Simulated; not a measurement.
Starting structure for H2 on the (100) surface of germanium (2x1 monohydride; a constructed slab, bottom: dihydride, held), one in a cell of 66 Å², started at the site 'bridge H-H (span 3.6 Å)'.

```
CELL_PARAMETERS angstrom
      8.14587     0.00000     0.00000
      0.00000     8.14587     0.00000
      0.00000     0.00000    31.50000
ATOMIC_POSITIONS crystal
  Ge 0.25000 0.00000 0.33494
  Ge 0.25000 0.50000 0.33494
  Ge 0.75000 0.00000 0.33494
  Ge 0.75000 0.50000 0.33494
  Ge 0.25000 0.25000 0.38065
  Ge 0.25000 0.75000 0.38065
  Ge 0.75000 0.25000 0.38065
  Ge 0.75000 0.75000 0.38065
  Ge 0.99766 0.25000 0.42594
  Ge 0.99766 0.75000 0.42594
  Ge 0.50234 0.25000 0.42594
  Ge 0.50234 0.75000 0.42594
  Ge 0.99549 0.00000 0.47137
  Ge 0.99549 0.50000 0.47137
  Ge 0.50451 0.00000 0.47137
  Ge 0.50451 0.50000 0.47137
  Ge 0.25000 0.00000 0.51391
  Ge 0.25000 0.50000 0.51391
  Ge 0.75000 0.00000 0.51985
  Ge 0.75000 0.50000 0.51985
  Ge 0.25000 0.25000 0.55779
  Ge 0.25000 0.75000 0.55779
  Ge 0.75000 0.25000 0.56676
  Ge 0.75000 0.75000 0.56676
  Ge 0.01514 0.25000 0.60813
  Ge 0.01514 0.75000 0.60813
  Ge 0.48486 0.25000 0.60813
  Ge 0.48486 0.75000 0.60813
  Ge 0.09494 0.00000 0.64820
  Ge 0.09494 0.50000 0.64820
  Ge 0.40506 0.00000 0.64820
  Ge 0.40506 0.50000 0.64820
  H  0.39806 0.00000 0.30303
  H  0.39806 0.50000 0.30303
  H  0.10194 0.00000 0.30303
  H  0.10194 0.50000 0.30303
  H  0.89806 0.00000 0.30303
  H  0.89806 0.50000 0.30303
  H  0.60194 0.00000 0.30303
  H  0.60194 0.50000 0.30303
  H  0.03055 0.00000 0.69469
  H  0.03055 0.50000 0.69469
  H  0.46945 0.00000 0.69469
  H  0.46945 0.50000 0.69469
  H  0.20335 0.00000 0.73469
  H  0.29665 0.00000 0.73469
```

Level of theory: PBE with D3(BJ) dispersion (plane waves to 420 eV, PAW).

Model: 46-atom slab, 12.3 Å thick at the start with caps and adatoms under the adsorbate (thin: gaps and levels are the slab's own), 3x3x1 mesh, Fermi-Dirac 0.01 eV, dipole correction, 24 atoms held, the rest relaxed; start symmetry kept, larger cells not searched; no spin, no spin-orbit, no U. Held atoms (counted from 1): 1, 2, 3, 4, 5, 6, 7, 8, 9, 10, 11, 12, 13, 14, 15, 16, 33, 34, 35, 36, 37, 38, 39, 40.

**Question.** Which atoms move most when this structure relaxes, how far, and what energy is gained?

**Answer.** the energy falls by 0.20 eV. At the end no host atom lies within bonding distance. In D3-corrected PBE it is, or lies within 0.03 eV of, the lowest of the starts that converged. Moves over a fifth of the largest (Å, atoms counted from 1):

| atom | Δx | Δy | Δz |
|---|---|---|---|
| H45 | 0.00 | 0.00 | 0.94 |
| H46 | 0.00 | 0.00 | 0.94 |

Path of the relaxation:

```tsv
step	E − E_final (eV)	largest force component (eV/Å)
1	0.200	0.263
2	0.073	0.118
3	0.031	0.152
4	0.010	0.030
5	0.010	0.030
6	0.003	0.014
7	0.000	0.020
8	0.000	0.016
```
